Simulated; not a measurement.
```yaml
crystal:
  lattice:
    - [2.90225, 0.00000, 0.00000]
    - [-1.45113, 2.51343, 0.00000]
    - [0.00000, 0.00000, 30.82072]
  atoms:
    - { symbol: Ta, position: [0.00000, 0.00000, 0.00000] }
    - { symbol: Ta, position: [0.33333, 0.66667, 0.08325] }
    - { symbol: Ta, position: [0.00000, 0.00000, 0.16658] }
    - { symbol: Ta, position: [0.33333, 0.66667, 0.25000] }
    - { symbol: Ta, position: [0.00000, 0.00000, 0.33342] }
    - { symbol: Ta, position: [0.33333, 0.66667, 0.41675] }
    - { symbol: Ta, position: [0.00000, 0.00000, 0.50000] }
    - { symbol: Ta, position: [0.66667, 0.33333, 0.58325] }
    - { symbol: Ta, position: [0.00000, 0.00000, 0.66658] }
    - { symbol: Ta, position: [0.66667, 0.33333, 0.75000] }
    - { symbol: Ta, position: [0.00000, 0.00000, 0.83342] }
    - { symbol: Ta, position: [0.66667, 0.33333, 0.91675] }
```

The numbers are results of PBE (plane waves to 420 eV, PAW), not measurements. No spin–orbit coupling; the runs are not spin-polarised. Its k-point mesh 27×27×4, Fermi–Dirac width 0.1 eV.

Problem. This stack holds a planar fault. Which, and at what energy?

Solution. 2 × I1 fault in 2H of Ta (in a parent form that need not be the stable one), layers chhhhhchhhhh; about -110 mJ/m² each.
